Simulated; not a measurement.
Terminations of the (0001) surface of hcp Re, measured from the surface 'clean 1x1'. Atoms come from or go to: Au: fcc Au, Co: hcp Co, ferromagnetic, Ga: alpha gallium, Mo: bcc Mo, Nb: bcc Nb, Pd: fcc Pd, Re: hcp Re, V: bcc V, W: bcc W. ΔE is the energy of forming the row's surface from that one (negative: more stable at these reservoirs); the vacuum level's shift is aligned on the shared bottom. No zero-point or thermal terms. These are constructed structures in small cells; real faces may alloy, dewet or reconstruct in larger ones, and not all known structures of the face are among them. Slabs of about 11 Å with all that they carry, Fermi-Dirac smearing of 0.1 eV. Bottom of the slabs: a bare face, its two planes held. Relaxed from the named starts with such symmetry as they have, on meshes of like density; energies extrapolated to zero smearing; no spin-orbit coupling, no U. Spin-polarised runs, if any, are marked in brackets, and their order is one that fits the cell; the others ran without spin. A dash marks a value that is undefined for that row (no clear gap, or no work function of a gapped slab) or was not read reliably on its mesh.

Calculation: PBE (plane waves to 420 eV, PAW).

| surface | atoms added per 1x1 | ΔE per 1x1 (eV) | shift of the vacuum level (eV) | work function (eV) |
|---|---|---|---|---|
| a layer of Au in place of the second plane | +1 Au, -1 Re | 1.18 | 0.76 | 5.67 |
| a layer of Co in place of the second plane [spin start, no net moment] | +1 Co, -1 Re | (withheld) | 0.36 | 5.28 |
| a pseudomorphic layer of Pd in the host's stacking | +1 Pd | -0.60 | -0.29 | 4.59 |
| a pseudomorphic layer of Mo in the host's stacking | +1 Mo | 0.25 | -0.20 | 4.69 |
| a layer of Pd in place of the second plane | +1 Pd, -1 Re | 0.46 | 0.68 | 5.60 |
| a pseudomorphic layer of Nb in the host's stacking | +1 Nb | 0.09 | -0.12 | 4.77 |
| a pseudomorphic layer of W in the host's stacking | +1 W | (withheld) | 0.16 | 5.05 |
| one row in 4 of the top plane missing | -0.25 Re | 0.40 | -0.36 | 4.53 |
| a layer of Ga in place of the second plane | +1 Ga, -1 Re | (withheld) | 0.67 | 5.53 |
| a layer of V in place of the second plane [spin start, no net moment] | -1 Re, +1 V | 0.32 | 0.08 | 4.97 |

Problem. Some entries are withheld; supply them.

Solution. 
- a layer of Co in place of the second plane [spin start, no net moment], ΔE per 1x1 (eV): 0.45
- a pseudomorphic layer of W in the host's stacking, ΔE per 1x1 (eV): 0.44
- a layer of Ga in place of the second plane, ΔE per 1x1 (eV): 0.37
